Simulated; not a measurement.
Starting structure for a constructed model of the (111) surface of fcc Ni, ferromagnetic, a pseudomorphic layer of Cr in the hcp hollow (bottom of the slab: a bare face, its two planes held).

```
CELL_PARAMETERS angstrom
      2.48857     0.00000     0.00000
     -1.24429     2.15517     0.00000
      0.00000     0.00000    29.00000
ATOMIC_POSITIONS crystal
  Ni 0.33333 0.66667 0.28441
  Ni 0.66667 0.33333 0.35447
  Ni 0.00000 0.00000 0.42454
  Ni 0.33333 0.66667 0.49461
  Ni 0.66667 0.33333 0.56467
  Ni 0.00000 0.00000 0.63474
  Cr 0.66667 0.33333 0.71559
```

Level of theory: PBE (plane waves to 420 eV, PAW).

Model: 7-atom slab, 12.5 Å thick at the start, 17x17x1 mesh, Fermi-Dirac 0.1 eV, dipole correction, 2 atoms held, the rest relaxed; start symmetry kept, larger cells not searched; spin-polarised, no spin-orbit, no U. Held atoms (counted from 1): 1, 2.

Task: Which atoms move most when this structure relaxes, how far, and what energy is gained?

Result: the energy falls by 0.25 eV. The run ends with a moment of 3.2 μB a cell, nearly all on Ni: Cr, started at 3 μB parallel to Ni, ends with almost none, and the move and energy are for this state. Antiferromagnetic order within the Cr layer doesn't fit in this cell. In PBE it is, or lies within 0.01 eV a 1x1 cell of, the lowest of the 2 structures of its composition computed so far; larger cells were not tried. Moves over a fifth of the largest (Å, atoms counted from 1):

| atom | Δx | Δy | Δz |
|---|---|---|---|
| Cr7 | 0.00 | 0.00 | -0.31 |

Path of the relaxation:

```json
[
 {"step": "1", "E − E_final (eV)": "0.250", "largest force component (eV/Å)": "1.173"},
 {"step": "2", "E − E_final (eV)": "0.033", "largest force component (eV/Å)": "0.606"},
 {"step": "3", "E − E_final (eV)": "0.001", "largest force component (eV/Å)": "0.114"},
 {"step": "4", "E − E_final (eV)": "0.000", "largest force component (eV/Å)": "0.016"},
 {"step": "5", "E − E_final (eV)": "0.000", "largest force component (eV/Å)": "0.016"}
]
```
